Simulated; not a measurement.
A computed series for SnTe: response to strain

The parent structure is SnTe in the rock salt structure (space group Fm-3m, No. 225; a = 6.409 Å). Axes: x, y, z lie along the cube axes.

Strains are applied to the cell and any free atomic positions relax; under stress the whole cell relaxes.

Levels (PAW, earlier PAW set): PBE (420 eV, no spin-orbit coupling); r2SCAN (500 eV, no spin-orbit coupling); HSE06 (420 eV, spin-orbit coupling left out); PBE+SOC (420 eV, spin-orbit coupling included); HSE06+SOC (420 eV, spin-orbit coupling included).

Band gaps by level, all at the geometries relaxed with PBE:

| case | PBE | r2SCAN | HSE06 | PBE+SOC | HSE06+SOC |
|---|---|---|---|---|---|
| base | 0.05 eV | 0.19 eV | 0.30 eV | 0.11 eV | 0.10 eV |
| isotropic strain +5.02 % | 0.40 eV | 0.55 eV | [?] | 0.23 eV | 0.52 eV |
| uniaxial strain ε_yy = −0.28 % | zero | [?] | 0.29 eV | – | 0.09 eV |
| uniaxial stress, 2 GPa tension along x | 0.08 eV | [?] | [?] | 0.07 eV | 0.15 eV |

Problem. Complete the table.

Solution. 
- isotropic strain +5.02 %, HSE06: 0.72 eV
- uniaxial strain ε_yy = −0.28 %, r2SCAN: 0.18 eV
- uniaxial stress, 2 GPa tension along x, r2SCAN: 0.21 eV
- uniaxial stress, 2 GPa tension along x, HSE06: 0.34 eV

Single points use the geometry relaxed with PBE. The hybrid gap comes from the SCF mesh plus the semilocal run's edge points and a few special points and is an upper bound. The spin-orbit shifts are approximate. With Te present, leaving out spin-orbit coupling can change the band edges. Stability under load was not tested beyond the relaxation. The runs without spin-orbit coupling are not spin-polarised. Gaps under 0.05 eV, about the width of the smearing, are given as zero. The zero or small gap of SnTe can change with the level of theory.
